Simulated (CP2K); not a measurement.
A self-consistent single point of a (001) slab of KCl (cut from a parent of space group no. 225; 4 atoms in the cell) with CP2K

Computed with PBE, GPW, DZVP-MOLOPT-SR-GTH basis, GTH-PBE potentials (GTH_POTENTIALS) in CP2K.

Input as run:

```
&GLOBAL
  PROJECT kcl
  RUN_TYPE ENERGY_FORCE
  PRINT_LEVEL LOW
&END GLOBAL
&FORCE_EVAL
  METHOD Quickstep
  STRESS_TENSOR ANALYTICAL
  &DFT
    BASIS_SET_FILE_NAME BASIS_MOLOPT
    POTENTIAL_FILE_NAME GTH_POTENTIALS
    &QS
      METHOD GPW
      EPS_DEFAULT 1E-10
    &END QS
    &MGRID
      CUTOFF 500
      REL_CUTOFF 60
      NGRIDS 5
    &END MGRID
    &SCF
      SCF_GUESS ATOMIC
      EPS_SCF 1E-6
      MAX_SCF 100
      ADDED_MOS 6
      &DIAGONALIZATION
        ALGORITHM STANDARD
      &END DIAGONALIZATION
      &MIXING
        METHOD BROYDEN_MIXING
        ALPHA 0.3
        NBUFFER 8
        BETA 1.5
      &END MIXING
      &SMEAR ON
        METHOD FERMI_DIRAC
        ELECTRONIC_TEMPERATURE [K] 1578.21
      &END SMEAR
    &END SCF
    &KPOINTS
      SCHEME MONKHORST-PACK 7 7 1
    &END KPOINTS
    &XC
      &XC_FUNCTIONAL PBE
      &END XC_FUNCTIONAL
    &END XC
    &PRINT
      &MO
        EIGENVALUES T
        OCCUPATION_NUMBERS T
        NDIGITS 8
        FILENAME mo
        &EACH
          QS_SCF 0
        &END EACH
        ADD_LAST NUMERIC
      &END MO
      &MULLIKEN OFF
      &END MULLIKEN
    &END PRINT
  &END DFT
  &SUBSYS
    &CELL
      ABC 4.52947500 6.40564498 15.14190000
      ALPHA_BETA_GAMMA 90.00000000 90.00000000 135.00000000
      PERIODIC XYZ
    &END CELL
    &COORD
      SCALED
      Cl       0.00000000     0.50000000     0.60374900
      Cl       0.00000000     0.00000000     0.39625100
      K        0.00000000     0.00000000     0.60374900
      K        0.00000000     0.50000000     0.39625100
    &END COORD
    &KIND Cl
      BASIS_SET DZVP-MOLOPT-SR-GTH
      POTENTIAL GTH-PBE-q7
    &END KIND
    &KIND K
      BASIS_SET DZVP-MOLOPT-SR-GTH
      POTENTIAL GTH-PBE-q9
    &END KIND
  &END SUBSYS
  &PRINT
    &FORCES ON
    &END FORCES
    &STRESS_TENSOR ON
    &END STRESS_TENSOR
  &END PRINT
&END FORCE_EVAL
```

Output, abridged:

```
 GLOBAL| Method name                                                        CP2K
 GLOBAL| Project name                                                        kcl
 GLOBAL| Run type                                                   ENERGY_FORCE

 TOTAL NUMBERS AND MAXIMUM NUMBERS

  Total number of            - Atomic kinds:                                   2
                             - Atoms:                                          4
                             - Shell sets:                                     4
                             - Shells:                                        22
                             - Primitive Cartesian functions:                 20
                             - Cartesian basis functions:                     58
                             - Spherical basis functions:                     54

  Maximum angular momentum of- Orbital basis functions:                        2
                             - Local part of the GTH pseudopotential:          2
                             - Non-local part of the GTH pseudopotential:      3

 SCF PARAMETERS         Density guess:                                    ATOMIC
                        max_scf:                                             100
                        max_diis:                                              4
                        eps_scf:                                        1.00E-06
                        eps_diis:                                       1.00E-01
                        eps_eigval:                                     1.00E-05
                        level_shift [a.u.]:                             0.000000
                        added MOs                                         6    0
                        Mixing method:                            BROYDEN_MIXING
                                                charge density mixing in g-space
                        Smear method:                                FERMI_DIRAC
                        Electronic temperature [K]:                       1578.2
                        Electronic temperature [a.u.]:                  5.00E-03
                        Accuracy threshold:                             1.00E-10
                        No outer SCF

 Extrapolation method: initial_guess

 Number of electrons:                                                         32
 Number of occupied orbitals:                                                 16
 Number of molecular orbitals:                                                22

 Number of orbital functions:                                                 54
 Number of independent orbital functions:                                     54

 SCF WAVEFUNCTION OPTIMIZATION

  Step     Update method      Time    Convergence         Total energy    Change
     1 NoMix/Diag. 0.30E+00      -     2.01330367       -86.5881643184 -8.66E+01
     2 Broy./Diag. 0.30E+00      -     0.02342614       -85.4133241565  1.17E+00
     3 Broy./Diag. 0.30E+00      -     0.08661970       -86.0733668909 -6.60E-01
     4 Broy./Diag. 0.30E+00      -     0.00431280       -86.6512181412 -5.78E-01
     5 Broy./Diag. 0.30E+00      -     0.01771481       -86.6995652839 -4.83E-02
     6 Broy./Diag. 0.30E+00      -     0.00352946       -86.7467769660 -4.72E-02
     7 Broy./Diag. 0.30E+00      -     0.00311888       -86.6898703093  5.69E-02
   [... 21 lines left out ...]
    29 Broy./Diag. 0.30E+00      -     0.00000294       -86.7343136233 -3.06E-05
    30 Broy./Diag. 0.30E+00      -     0.00000162       -86.7343336814 -2.01E-05
    31 Broy./Diag. 0.30E+00      -     0.00000105       -86.7343231981  1.05E-05
    32 Broy./Diag. 0.30E+00      -     0.00000134       -86.7343130531  1.01E-05
    33 Broy./Diag. 0.30E+00      -     0.00000020       -86.7343125532  5.00E-07

  *** SCF run converged in    33 steps ***

  Electronic density on regular grids:        -31.9999999997        0.0000000003
  Core density on regular grids:               31.9999999977       -0.0000000023
  Total charge density on r-space grids:       -0.0000000020
  Total charge density g-space grids:          -0.0000000020

  Overlap energy of the core charge distribution:               0.00000000000000
  Self energy of the core charge distribution:               -181.67592626315252
  Core Hamiltonian energy:                                     42.58239101047850
  Hartree energy:                                              66.98037718504511
  Exchange-correlation energy:                                -14.62115448379684
  Electronic entropic energy:                                  -0.00000000176714
  Fermi energy:                                                -0.03497421557505

  Total energy:                                               -86.73431255319288
  Total energy (extrapolated to T->0):                        -86.73431255230931

 ENERGY| Total FORCE_EVAL ( QS ) energy [hartree]            -86.734309845304992

 FORCES| Atomic forces [hartree/bohr]
 FORCES|   Atom     x               y               z               |f|
 FORCES|      1  1.92088182E-15  5.39423987E-15  1.02741201E-03   1.02741201E-03
 FORCES|      2  9.05485608E-17  2.84649552E-15 -1.02741201E-03   1.02741201E-03
 FORCES|      3 -2.79478324E-15 -3.62243054E-15 -8.19414839E-04   8.19414839E-04
 FORCES|      4  2.81923312E-14 -1.59248114E-14  8.19414838E-04   8.19414838E-04
 FORCES| Sum     2.74089783E-14 -1.13065066E-14 -5.19850656E-13
 FORCES| Total atomic force                                       5.20695490E-13

 STRESS| Analytical stress tensor [bar]
 STRESS|                        x                   y                   z
 STRESS|      x       -4.38858476451E+03  -2.21686166044E-02  -2.57737465280E-10
 STRESS|      y       -2.21686166044E-02  -4.38869858009E+03  -3.39732866859E-10
 STRESS|      z       -2.57737465280E-10  -3.39732866859E-10   1.72027510738E+02
 STRESS| 1/3 Trace                                            -2.86841861129E+03
```

The run converged in 33 iterations.

The starting cell comes from a database of computed structures (which also holds hypothetical and non-ambient phases and stackings), without a prior relaxation at this level. The slab is cut from that crystal, and its faces are unrelaxed. Its lattice was rescaled in the plane by a random factor within 2.5 % of one. Spin polarisation is off, though cut faces can carry moments; a gap of a slab can lie between surface states. Values carry the incompleteness of an atom-centred basis.
